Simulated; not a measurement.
The reference is Ge2Sb2Te5 in the ordered Kooi stacking (Te–Ge–Te–Sb–Te from the central Te layer outwards; space group P-3m1, No. 164; a = 4.224 Å, c = 16.872 Å).

Level of theory: PBEsol/PAW, scalar-relativistic without spin-orbit coupling, earlier PAW set.

For the base:

- Band gap = 0.14 eV
- Lattice parameter a = 4.224 Å
- Valence-band top at Γ = 0.00, -0.85, -1.13 eV
- Smallest direct gap = 0.15 eV
- Gap character = indirect, Γ → K–Γ (88 % along), but nearly direct at Γ

It is then changed as follows: hydrostatic tension (pressure −1 GPa).

Q: Estimate the effect on the band gap, lattice parameter a, valence-band top at Γ, smallest direct gap and gap character, and the hole mass under tension.

A: The band gap increases by 0.19 eV (0.14 eV → 0.33 eV); the hole mass under tension is 0.34 mₑ along c, 0.048 mₑ across (at Γ); the lattice parameter a increases by 0.025 Å to 4.249 Å; the valence-band top at Γ (three highest levels, from the VBM) changes from 0.00, -0.85, -1.13 eV to 0.00, -0.71, -0.99 eV; the smallest direct gap grows by 0.23 eV (0.15 eV → 0.38 eV); the gap stays indirect, Γ → K–Γ (88 % along), and more clearly so.

With Sb and Te present, leaving out spin-orbit coupling can change the band edges. Load acts through the strain it causes; cell and atoms are relaxed under it. Masses are band curvatures over ±0.01 Å⁻¹ around the edge. Whether these cells are dynamically stable was not tested. The zero or small gap of Ge2Sb2Te5 can change with the level of theory.
